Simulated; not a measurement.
A periodic model of amorphous Si24O48Na:

```xyz
73
Lattice="10.3298 0.0000 0.0000 0.0000 10.3298 0.0000 0.0000 0.0000 10.3298" Properties=species:S:1:pos:R:3 pbc="T T T"
Si     0.8220     0.9070     1.5255
Si     9.4699     3.2539     1.1053
Si     5.7530     4.6485     1.4210
Si     7.4933     1.8487     6.5227
Si     5.1311     1.9216     6.9843
Si     1.3130     5.8101     7.5125
Si     1.4387     0.6471     4.6129
Si     2.4594     3.2765     5.7959
Si     2.9028     9.5171     0.5367
Si     6.1749     5.9339     8.9184
Si     9.3417     5.9208     9.7081
Si     5.4043     0.0836     9.2423
Si     3.9673     4.7139     3.6049
Si     7.9595     8.3955     5.0178
Si     6.7081     5.6786     3.9825
Si     6.8213     0.5412     3.2367
Si     0.0450     8.8459    10.1244
Si     8.2123     3.1170     4.0453
Si     3.3610     7.3308     4.6613
Si     4.2113     6.3775     7.6388
Si     0.6054     8.2146     5.4741
Si     7.0726     1.8779     0.7285
Si     3.9629     9.6925     3.3339
Si     8.1265     9.6167     7.9521
O      5.2173     7.2999     8.6132
O      4.2926     4.2981     2.0709
O      6.5480     5.7599     2.3476
O      5.3367     4.9241     4.5003
O      9.5635     9.3271     8.7392
O      4.2966     9.5432    10.0420
O      7.9133     4.6763     4.3867
O      9.7537     7.3560     0.0832
O      6.5027     2.7675     7.5029
O      6.5499     3.2477     1.4326
O      8.6405     2.5217     5.5464
O      4.4521     8.4678     4.2814
O      1.8607     7.9364     4.5039
O      0.6684     0.8180     3.1745
O      0.7303     9.8822     5.6736
O      1.6167     4.4907     6.5310
O      3.2664     6.1637     3.5524
O      7.5776     9.7210     4.1259
O      0.8029     7.1952     6.7484
O      8.4159     0.8241     7.4168
O      6.7856     9.5845     8.8809
O      0.5450     2.4313     0.9890
O      3.8101     2.7921     6.5999
O      7.4618     0.6374     1.7319
O      7.8173     6.0430     9.0275
O      8.4901     2.3804     0.0900
O     10.1698    10.0349     0.9221
O      5.8944     1.3892    10.0810
O      5.3598     5.1580     7.6663
O      9.4417     4.7935     0.5702
O      3.8129     6.8559     6.1422
O      6.9967     7.1362     4.6333
O      5.2473     0.2583     2.9690
O      0.0963     5.4709     8.5545
O      6.9771     2.0949     3.7440
O      2.9453     3.6617     4.2914
O      2.3159     0.6824     0.8840
O      9.1776     3.1613     2.7302
O      2.9802     0.3130     4.2341
O      7.8773     8.6762     6.6388
O      1.7079     8.7233    10.0218
O      6.1155     1.0928     5.8942
O      2.7347     6.0722     8.3078
O      5.6168     5.2543    10.2791
O      1.4329     1.9910     5.5949
O      9.5135     7.9588     4.7231
O      4.5934     0.7395     7.9803
O      3.2641     8.9576     2.0367
Na     0.3971     1.1038     7.5944
```

These are PBE, scalar-relativistic without spin-orbit coupling (plane waves to 420 eV, PAW) values and carry that method's errors.

Preparation: random packing, a CHGNet melt and quench, and a DFT relaxation. O atoms were pushed apart under 1.9 Å during the dynamics, to hinder bonds among them. The hot cell started wider than the set density and was brought back towards it in steps. It is the lowest in DFT energy of 2 quenches. It is a model cell: composition and starting density were chosen by hand, and all elements were melted together. No dispersion term was used. Its density started from a set value of 2.21 and ended at 2.21 g/cm³. The quench (nominally 320 K/ps over its main leg) was far faster than any real one, so the model tends to hold more defects than a real film. A cell of this size samples the disorder only roughly. The volume was held where the preparation left it, at a PBE pressure of 0.2 GPa. Stress components on the final sampling reach 1.5 GPa.

Bonds are counted up to Si-Si 2.60 Å, Si-O 1.90 Å, Si-Na 3.05 Å, O-O 1.58 Å, O-Na 2.78 Å, Na-Na 3.65 Å. Two cations that share two anions don't count as bonded, nor two that share one unless they lie closer than Si-Si 2.38 Å, Si-Na 2.96 Å, Na-Na 3.55 Å.

Task: Give the coordination numbers, mean bond lengths and angles.

Result: 
The mean coordination of Si by anions comes out as 4.00 (24 with 4). The mean coordination of O comes out as 2.08 (44 with 2, 4 with 3). The mean coordination of Na by anions is 4.00 (1 with 4) and the mean Si-O bond is 1.643 Å (spread 0.021 Å, 96 counted). The mean O-Na bond is 2.478 Å (spread 0.121 Å, 4 counted) and the bond angle at Si is mean 109.5°, spread 6.9°. The bond angle at O is mean 132.0°, spread 20.6° and the bond angle at Na comes out as mean 92.8°, spread 29.9°.

Task: Which atoms depart from the most common coordination of their element?

Result: O29 has 3 (Si24 1.66 Å, Si17 1.68 Å, Na73 2.66 Å); O39 has 3 (Si7 1.68 Å, Si21 1.68 Å, Na73 2.49 Å); O44 has 3 (Si4 1.64 Å, Si24 1.65 Å, Na73 2.33 Å); O69 has 3 (Si8 1.66 Å, Si7 1.66 Å, Na73 2.42 Å).

Task: List the pairs of like atoms that count as bonded by the rules above.

Result: There are none by these rules.

Task: What Bader charges do the atoms carry, from a run on the zone centre alone?

Result: Means (range): Si +3.26 e (+3.21 to +3.29), O -1.65 e (-1.67 to -1.61), Na +0.86 e (+0.86 to +0.86).
```json
[
 {"atom": "Si1", "charge (e)": "+3.25"},
 {"atom": "Si2", "charge (e)": "+3.27"},
 {"atom": "Si3", "charge (e)": "+3.29"},
 {"atom": "Si4", "charge (e)": "+3.21"},
 {"atom": "Si5", "charge (e)": "+3.23"},
 {"atom": "Si6", "charge (e)": "+3.26"},
 {"atom": "Si7", "charge (e)": "+3.25"},
 {"atom": "Si8", "charge (e)": "+3.27"},
 {"atom": "Si9", "charge (e)": "+3.27"},
 {"atom": "Si10", "charge (e)": "+3.23"},
 {"atom": "Si11", "charge (e)": "+3.27"},
 {"atom": "Si12", "charge (e)": "+3.28"},
 {"atom": "Si13", "charge (e)": "+3.28"},
 {"atom": "Si14", "charge (e)": "+3.29"},
 {"atom": "Si15", "charge (e)": "+3.28"},
 {"atom": "Si16", "charge (e)": "+3.28"},
 {"atom": "Si17", "charge (e)": "+3.25"},
 {"atom": "Si18", "charge (e)": "+3.27"},
 {"atom": "Si19", "charge (e)": "+3.28"},
 {"atom": "Si20", "charge (e)": "+3.24"},
 {"atom": "Si21", "charge (e)": "+3.27"},
 {"atom": "Si22", "charge (e)": "+3.28"},
 {"atom": "Si23", "charge (e)": "+3.28"},
 {"atom": "Si24", "charge (e)": "+3.27"},
 {"atom": "O25", "charge (e)": "-1.61"},
 {"atom": "O26", "charge (e)": "-1.64"},
 {"atom": "O27", "charge (e)": "-1.65"},
 {"atom": "O28", "charge (e)": "-1.65"},
 {"atom": "O29", "charge (e)": "-1.67"},
 {"atom": "O30", "charge (e)": "-1.65"},
 {"atom": "O31", "charge (e)": "-1.65"},
 {"atom": "O32", "charge (e)": "-1.65"},
 {"atom": "O33", "charge (e)": "-1.62"},
 {"atom": "O34", "charge (e)": "-1.66"},
 {"atom": "O35", "charge (e)": "-1.64"},
 {"atom": "O36", "charge (e)": "-1.64"},
 {"atom": "O37", "charge (e)": "-1.65"},
 {"atom": "O38", "charge (e)": "-1.65"},
 {"atom": "O39", "charge (e)": "-1.67"},
 {"atom": "O40", "charge (e)": "-1.67"},
 {"atom": "O41", "charge (e)": "-1.65"},
 {"atom": "O42", "charge (e)": "-1.65"},
 {"atom": "O43", "charge (e)": "-1.66"},
 {"atom": "O44", "charge (e)": "-1.67"},
 {"atom": "O45", "charge (e)": "-1.65"},
 {"atom": "O46", "charge (e)": "-1.65"},
 {"atom": "O47", "charge (e)": "-1.66"},
 {"atom": "O48", "charge (e)": "-1.64"},
 {"atom": "O49", "charge (e)": "-1.66"},
 {"atom": "O50", "charge (e)": "-1.65"},
 {"atom": "O51", "charge (e)": "-1.65"},
 {"atom": "O52", "charge (e)": "-1.65"},
 {"atom": "O53", "charge (e)": "-1.61"},
 {"atom": "O54", "charge (e)": "-1.65"},
 {"atom": "O55", "charge (e)": "-1.67"},
 {"atom": "O56", "charge (e)": "-1.65"},
 {"atom": "O57", "charge (e)": "-1.65"},
 {"atom": "O58", "charge (e)": "-1.66"},
 {"atom": "O59", "charge (e)": "-1.65"},
 {"atom": "O60", "charge (e)": "-1.65"},
 {"atom": "O61", "charge (e)": "-1.66"},
 {"atom": "O62", "charge (e)": "-1.65"},
 {"atom": "O63", "charge (e)": "-1.66"},
 {"atom": "O64", "charge (e)": "-1.66"},
 {"atom": "O65", "charge (e)": "-1.65"},
 {"atom": "O66", "charge (e)": "-1.62"},
 {"atom": "O67", "charge (e)": "-1.64"},
 {"atom": "O68", "charge (e)": "-1.66"},
 {"atom": "O69", "charge (e)": "-1.66"},
 {"atom": "O70", "charge (e)": "-1.64"},
 {"atom": "O71", "charge (e)": "-1.65"},
 {"atom": "O72", "charge (e)": "-1.65"},
 {"atom": "Na73", "charge (e)": "+0.86"}
]
```
